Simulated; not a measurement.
CaO under load (space group R-3m), PBE, rigid bands run with an electronic-structure code. Condition of this run: biaxial stress in (111) of -2.2 GPa (compression positive) (the target of the relaxation). Band gap 3.62 eV, N_c = 3.90e19 cm⁻³ and N_v = 6.28e19 cm⁻³ at 300 K, conductivity masses of 0.574 mₑ (electrons) and 1.49 mₑ (holes). Take k_BT = 0.02585 eV.

Problem. What thermal injection velocity √(2k_BT/πm) limits a ballistic channel?

Solution. 7.10e6 cm/s for electrons and 4.41e6 cm/s for holes, a ratio of √(m_h/m_e) = 1.61, for dilute carriers.

Problem. A film of it is 3 nm thick. Estimate the confinement energies in an infinite well.

Solution. ħ²π²/(2m t²) = 0.376 eV·nm²/(m/mₑ × t²) gives 72.8 meV for electrons and 28.0 meV for holes, so the gap would widen to about 3.72 eV. Finite barriers and nonparabolic bands lower this, and with several valleys or bands the heaviest mass along the normal sets the lowest level, not this average.

Problem. Find the intrinsic carrier density and the intrinsic Fermi level.

Solution. n_i = √(N_c N_v) exp(−E_g/2k_BT) = 4.95e19 × exp(−70.01) = 1.9e-11 cm⁻³. The level lies (k_BT/2) ln(N_v/N_c) = 6 meV from mid-gap (positive towards the conduction band). Each 0.1 eV added to the gap lowers n_i by a factor of 6.9.

Rigid bands with the computed gap; masses take one relaxation time for all states. Spin-orbit coupling is left out; where it splits the top of the valence band, N_v and the p-type Seebeck coefficient come out somewhat high without it. Geometry: cell and atoms relaxed with PBEsol.
